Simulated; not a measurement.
Base system: KNbO3 in the cubic perovskite structure (space group Pm-3m, No. 221; a = 3.9962 Å).

The values are results of r2SCAN (PAW, spin-orbit coupling left out), not measurements.

Before the change:

```
Quantity            Value
---------------  --------
Band gap          1.95 eV
Volume per atom  12.76 Å³
```

One thing is altered: a hydrostatic pressure of 2.1 GPa.

### Question
How does this affect the band gap and volume per atom?

### Answer
The band gap increases by 0.025 eV, from 1.95 eV to 1.97 eV; the volume per atom decreases by 0.13 Å³ (12.76 Å³ → 12.63 Å³).

Load acts through the strain it causes; cell and atoms are relaxed under it. Stability against distortions was not tested. Many cubic perovskites are stable only at high temperature; tilts and polar distortions were not tested. This is not the structure that KNbO3 has at room temperature and ambient pressure.
